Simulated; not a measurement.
We look at the formation energy of H_i in Ni (fcc, Fm-3m). Reaction: 32 Ni (fcc) + 1/2 H2 (gas) → cell A.

A: a supercell of 32 sites of Ni (fcc, Fm-3m) with H off the lattice sites (6 Ni at 1.79 Å); spin state with PBE: parallel moments, net moment 19.5 μB a cell.

The program with PAW potentials; structures come from PBE relaxations, nuclei static, no net charge. The program runs with its PAW set soft_1. Other levels take these structures. The lattices are those relaxed with PBE, so at other levels the solids can be strained, which adds to the spread. Larger cells are relaxed from a start prepared with the learned potential CHGNet, on a coarser mesh till forces fall under 0.03 eV/Å, which some starts already meet. A dispersion term (D3(BJ), or D4 for r2SCAN) was computed beside these levels and is taken off wherever the name lacks it. Space groups of crystals are read within 0.01 Å. Spin states are those reached from the starting moments, not proven ground states. Mesh and cell size may move defect energies by 0.1 eV or more. Cell A has symmetry Pm-3m within 0.02 Å and got no random move, so less symmetric positions, which may lie lower, weren't tried.

Levels: PBE, PBE+D3(BJ), LDA, PBEsol, RPBE.

### Question
Do the levels agree on the sign?

### Answer
uphill: PBE (0.09), RPBE (0.32); downhill: PBE+D3(BJ) (-0.11), LDA (-0.51), PBEsol (-0.24) (values in eV; within 0.05 eV of zero counts as too close to call). The levels shown span 0.83 eV, from LDA (-0.51) to RPBE (0.32). They disagree on the sign.
